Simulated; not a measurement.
```xyz
28
Lattice="4.0776 0.0000 0.0000 0.0000 5.7506 0.0000 0.0000 0.0000 28.5199" Properties=species:S:1:pos:R:3 pbc="T T T"
Ge     0.0000    -0.0191     0.1103
Ge     2.0388     1.4016    -0.0621
Ge     2.0388     2.7014     2.0529
Ge     0.0000     4.1421     2.0472
Ge     0.0000    -0.1491     4.0824
Ge     2.0388     1.2921     4.0958
Ge     2.0388     2.7225     6.1295
Ge     0.0000     4.1651     6.1295
Ge     0.0000    -0.1491     8.1766
Ge     2.0388     1.2921     8.1632
Ge     2.0388     2.7014    10.2061
Ge     0.0000     4.1421    10.2118
Ge     0.0000    -0.0191    12.1488
Ge     2.0388     1.4016    12.3211
Zn     2.0388     2.9077    14.2409
Se     0.0000     4.4103    14.3114
Zn     0.0000     0.1617    16.3409
Se     2.0388     1.5810    16.3576
Zn     2.0388     3.0164    18.3764
Se     0.0000     4.4481    18.3567
Zn     0.0000     0.1372    20.3895
Se     2.0388     1.5684    20.3895
Zn     2.0388     3.0164    22.4025
Se     0.0000     4.4481    22.4222
Zn     0.0000     0.1617    24.4381
Se     2.0388     1.5810    24.4213
Zn     2.0388     2.9077    26.5381
Se     0.0000     4.4103    26.4676
```

Level of theory: PBE (plane waves to 420 eV, PAW). No spin–orbit coupling; PBE gaps are too small against experiment. Its k-point mesh 8×6×1, Fermi–Dirac width 0.01 eV.

Task: This cell holds two materials in layers. Name them, and give its gap.

Result: A (110) superlattice of 7 layers of Ge and 7 of ZnSe (Ge in the diamond type, ZnSe in the zinc blende type), in-plane lattice that of Ge; the cell holds Ge14Zn7Se7; the substrate's cell, relaxed on its own mesh, departs from cubic by 0.3 %.
strain of bulk ZnSe held on this lattice, in plane and along the normal: +0.59 and +0.31 %, then -0.29 %
PBE gap of the superlattice over the mesh and listed points off it: under 0.05 eV
